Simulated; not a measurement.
One structure in several materials: (100) film, 6 layers, bare

The numbers are results of PBE (plane waves to 420 eV, PAW), not measurements.

Model cells with vacuum, each cut from its own PBE crystal and relaxed in the symmetry of the start; in-plane lattice held, smallest surface cell. Spin was allowed only where a name says so.

Spin-orbit coupling is left out.

```tsv
material	work function (eV)
K (bcc)	2.23
Li (bcc)	3.03
Ba (bcc)	?
Ta (bcc)	3.78
Mo (bcc)	3.83
Nb (bcc)	3.55
W (bcc)	4.14
Na (bcc)	2.68
V (bcc)	?
```

Problem. Some entries are withheld; supply them.

Solution. 
- Ba (bcc), work function (eV): 2.33
- V (bcc), work function (eV): 3.73
